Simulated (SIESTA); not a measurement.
SIESTA is run on SrBeO₃ (Pm-3m, 5 atoms in the cell), and the run fails. The aim is a self-consistent single point with DFT, LDA PW92, numerical atomic orbitals TZP, PseudoDojo LDA standard norm-conserving potentials (rewritten from UPF to PSML).

This input was run:

```
# files in the folder: Sr.psml Be.psml O.psml (PseudoDojo LDA standard)
SystemName  SrBeO3
SystemLabel SrBeO3

NumberOfAtoms                5
NumberOfSpecies              3
%block ChemicalSpeciesLabel
  1 38 Sr
  2 4 Be
  3 8 O
%endblock ChemicalSpeciesLabel
LatticeConstant              3.733880 Ang
%block LatticeVectors
     1.000000000    0.000000000    0.000000000
     0.000000000    1.000000000    0.000000000
     0.000000000    0.000000000    1.000000000
%endblock LatticeVectors
AtomicCoordinatesFormat      Fractional
%block AtomicCoordinatesAndAtomicSpecies
     0.000000000    0.000000000    0.000000000  1
     0.500000000    0.500000000    0.500000000  2
     0.500000000    0.500000000    0.000000000  3
     0.000000000    0.500000000    0.500000000  3
     0.500000000    0.000000000    0.500000000  3
%endblock AtomicCoordinatesAndAtomicSpecies

XC.functional                LDA
XC.authors                   PW92
PAO.BasisSize                DZVP
PAO.EnergyShift              0.01 Ry
PAO.Polarization.NonPerturbative true
MeshCutoff                   300 Ry
%block kgrid.MonkhorstPack
    7   0   0  0.0
    0   7   0  0.0
    0   0   7  0.0
%endblock kgrid.MonkhorstPack
OccupationFunction           MP
OccupationMPOrder            0
ElectronicTemperature        0.1 eV

MaxSCFIterations             150
SCF.Mixer.Method             Pulay
SCF.Mixer.Weight             0.1
SCF.Mixer.History            8
SCF.DM.Tolerance             1.0E-05
Diag.ParallelOverK           true
WriteForces                  true
```

Output (repeated stretches shortened):

```
reinit: Reading from file input.fdf

reinit: System Name: SrBeO3
reinit: System Label: SrBeO3

size_name: Incorrect basis-size option specified, active options are:
  SZ or MINIMAL
  SZP, SZSP, SZ1P, SZP1
  DZ
  DZP, DZSP, DZP1, DZ1P or STANDARD
  DZDP, DZP2, DZ2P
  TZ
  TZP, TZSP, TZP1, TZ1P
  TZDP, TZP2, TZ2P
  TZTP, TZP3, TZ3P

Stopping Program from Node:    0
Stopping Program from Node:    0
```

Read the log: what does the program object to, and what is the fix?

The fault is a value that the program does not know: DZVP for PAO.BasisSize. The key takes a closed list of words, and names differ between codes. To fix it, use one of the words that the key accepts. The program stopped before any SCF iteration.

An input that runs soundly differs in these lines (not the only fix; some lines may just follow from the change or write a value another way):
```diff
-PAO.BasisSize                DZVP
+PAO.BasisSize                TZP
```

With that input, the run converged in 13 iterations: free energy E − TS -2656.3140 eV; Fermi level (on the code's own zero) -9.54 eV; pressure -12.73 GPa (DFT, LDA PW92, numerical atomic orbitals TZP, PseudoDojo LDA standard norm-conserving potentials (rewritten from UPF to PSML)).

On the sound input: the starting cell comes from a database of computed structures (which also holds hypothetical and non-ambient phases and stackings), without a prior relaxation at this level. The run is not spin-polarised, though the formula leaves holes in the O 2p shell, which may carry moments. Values carry the incompleteness of an atom-centred basis. With a pressure of about -13 GPa the cell is away from its equilibrium volume at this level. The run gives no clean gap (levels at the Fermi energy touch, overlap or are partly filled at this smearing), which alone does not show that the compound is a metal.
